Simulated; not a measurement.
## Ag2O, response to strain

Take Ag₂O (space group Pn-3m, No. 224; a = 4.7067 Å) as the base.

Strains are applied to the cell and any free atomic positions relax.

All numbers come from PBEsol, PAW, 420 eV (scalar-relativistic without spin-orbit coupling).

Notes on the quantities. energy relative to the base: free energy F.

```json
[
 {"change": "base", "energy relative to the base": "0 meV/atom", "pressure": "0.0 GPa", "shortest interatomic distance": "2.038 Å"},
 {"change": "isotropic strain +0.60 %", "energy relative to the base": "+1.5 meV/atom", "pressure": "-1.5 GPa", "shortest interatomic distance": "2.050 Å"},
 {"change": "isotropic strain +1.20 %", "energy relative to the base": "+5.9 meV/atom", "pressure": "-2.9 GPa", "shortest interatomic distance": "2.063 Å"},
 {"change": "isotropic strain +1.80 %", "energy relative to the base": "+13 meV/atom", "pressure": "(withheld)", "shortest interatomic distance": "2.075 Å"},
 {"change": "isotropic strain +2.40 %", "energy relative to the base": "+22 meV/atom", "pressure": "(withheld)", "shortest interatomic distance": "2.087 Å"},
 {"change": "isotropic strain +3.00 %", "energy relative to the base": "(withheld)", "pressure": "(withheld)", "shortest interatomic distance": "2.099 Å"}
]
```

### Question
Complete the table.

### Answer

- isotropic strain +1.80 %, pressure: -4.1 GPa
- isotropic strain +2.40 %, pressure: -5.2 GPa
- isotropic strain +3.00 %, energy relative to the base: +34 meV/atom
- isotropic strain +3.00 %, pressure: -6.2 GPa

The mesh was chosen for an insulator and is coarse for the gapless case. No phonon test of stability was made. PBEsol gives the unstrained crystal no gap, though real Ag₂O is a semiconductor: semilocal functionals underestimate gaps. All final runs are without spin polarisation.
